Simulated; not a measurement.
Here is the system:

```
CELL_PARAMETERS angstrom
      2.50046     0.00000     0.01675
     -1.25023     2.16546    -0.00838
      0.04296     0.00000     6.41169
ATOMIC_POSITIONS crystal
  B  0.66667 0.33333 0.25000
  B  0.33333 0.66667 0.75000
  N  0.33333 0.66667 0.25000
  N  0.66667 0.33333 0.75000
```

No spin polarisation.

Calculations: PBEsol-D3(BJ), PAW, 420 eV (no SOC). k-mesh 15×15×5 (Γ-centred); smearing 0.05 eV (Fermi–Dirac).

Estimate the pressure (mean of the normal stresses, compression positive).

-0.01 GPa.

Predict the band gap.

4.08 eV.

The cells carry an imposed strain or load. Stability against distortions was not tested. The cell was made from BN (space group P6_3/mmc, No. 194; layered, stacked along the Cartesian z axis) by this change: tensor shear ε_xz = +0.67 %.
